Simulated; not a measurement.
Base system: K₂Te in the anti-fluorite structure (space group Fm-3m, No. 225; a = 8.091 Å). Axes: x, y, z lie along the cube axes.

Method: PBEsol, PAW, cutoff 420 eV, without spin-orbit coupling.

One thing is altered: the cell is scaled by 0.9750 in all directions; the atoms relax in the strained cell.

Q: Predict the stress tensor and what it implies for the stiffness.

A: Stress of the strained cell less that of the base (GPa, compression positive):
```
   1.29    0.00    0.00
   0.00    1.29    0.00
   0.00    0.00    1.29
```

Then B = −ΔP/(ΔV/V₀) with ΔV/V₀ = -0.0731 gives secant stiffness values (nonlinear terms included at this strain): B ≈ 18 GPa.

As a check, the harmonic strain energy −½ V₀ Δσ:ε is 13 meV/atom; the computed energy rise is 12 meV/atom.

No phonon test of stability was made.
